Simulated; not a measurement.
Step 2 of the relaxation of Ru vacancy + Ru vacancy in hcp Ru, charge 0: positions (Å) and forces (eV/Å). All values below come from PBE, PAW (plane waves to 420 eV). 4×4×4 shifted k-points, no spin polarisation. The relaxation began from host sites. No random moves were made, so the site's symmetry is held.

```
46
Lattice="8.1642 0.0000 0.0000 0.0000 9.4272 0.0000 0.0000 0.0000 8.5861" Properties=species:S:1:pos:R:3:forces:R:3 pbc="T T T"
Ru     1.3156     0.8275     3.2109    0.0336    0.0029   -0.0399
Ru     1.3156     3.8861     1.0821    0.0336   -0.0029    0.0399
Ru     0.0000     1.6257     5.3684    0.0000   -0.2683   -0.1354
Ru     0.0000     3.0879     7.5108    0.0000    0.2683    0.1354
Ru     1.3122     0.8050     7.5115    0.1774   -0.1093    0.0525
Ru     1.3122     3.9086     5.3676    0.1774    0.1093   -0.0525
Ru     0.0000     6.2656     1.0747    0.0000    0.0964   -0.0508
Ru     0.0000     7.8752     3.2183    0.0000   -0.0964    0.0508
Ru     1.3443     5.4770     3.2284    0.0534    0.0770    0.0078
Ru     1.3443     8.6638     1.0646    0.0534   -0.0770   -0.0078
Ru     0.0000     6.2683     5.3701    0.0000    0.1279    0.0206
Ru     0.0000     7.8725     7.5091    0.0000   -0.1279   -0.0206
Ru     1.3541     5.4741     7.5183    0.0410    0.0928   -0.0033
Ru     1.3541     8.6667     5.3608    0.0410   -0.0928    0.0033
Ru     2.7385     1.5694     1.0698   -0.0216   -0.0520    0.0042
Ru     2.7385     3.1442     3.2233   -0.0216    0.0520   -0.0042
Ru     4.0821     0.7771     3.2227    0.0000   -0.0435   -0.0145
Ru     4.0821     3.9365     1.0703    0.0000    0.0435    0.0145
Ru     2.6951     1.5800     5.3587    0.1354   -0.1075   -0.0095
Ru     2.6951     3.1336     7.5204    0.1354    0.1075    0.0095
Ru     4.0821     0.7955     7.5029    0.0000   -0.1414   -0.0096
Ru     4.0821     3.9181     5.3763    0.0000    0.1414    0.0096
Ru     2.6786     6.2813     1.0779    0.1622    0.0128    0.0191
Ru     2.6786     7.8595     3.2152    0.1622   -0.0128   -0.0191
Ru     4.0821     5.5050     3.2226    0.0000    0.0615   -0.0279
Ru     4.0821     8.6358     1.0705    0.0000   -0.0615    0.0279
Ru     2.7122     6.2842     5.3676    0.0702    0.0659   -0.0062
Ru     2.7122     7.8567     7.5116    0.0702   -0.0659    0.0062
Ru     4.0821     5.4917     7.5115    0.0000    0.0989   -0.0075
Ru     4.0821     8.6491     5.3676    0.0000   -0.0989    0.0075
Ru     5.4257     1.5694     1.0698    0.0216   -0.0520    0.0042
Ru     5.4257     3.1442     3.2233    0.0216    0.0520   -0.0042
Ru     6.8486     0.8275     3.2109   -0.0336    0.0029   -0.0399
Ru     6.8486     3.8861     1.0821   -0.0336   -0.0029    0.0399
Ru     5.4691     1.5800     5.3587   -0.1354   -0.1075   -0.0095
Ru     5.4691     3.1336     7.5204   -0.1354    0.1075    0.0095
Ru     6.8520     0.8050     7.5115   -0.1774   -0.1093    0.0525
Ru     6.8520     3.9086     5.3676   -0.1774    0.1093   -0.0525
Ru     5.4856     6.2813     1.0779   -0.1622    0.0128    0.0191
Ru     5.4856     7.8595     3.2152   -0.1622   -0.0128   -0.0191
Ru     6.8199     5.4770     3.2284   -0.0534    0.0770    0.0078
Ru     6.8199     8.6638     1.0646   -0.0534   -0.0770   -0.0078
Ru     5.4520     6.2842     5.3676   -0.0702    0.0659   -0.0062
Ru     5.4520     7.8567     7.5116   -0.0702   -0.0659    0.0062
Ru     6.8102     5.4741     7.5183   -0.0410    0.0928   -0.0033
Ru     6.8102     8.6667     5.3608   -0.0410   -0.0928    0.0033
```

The cell's energy here lies 0.028 eV above the relaxed end, reached after 4 steps.
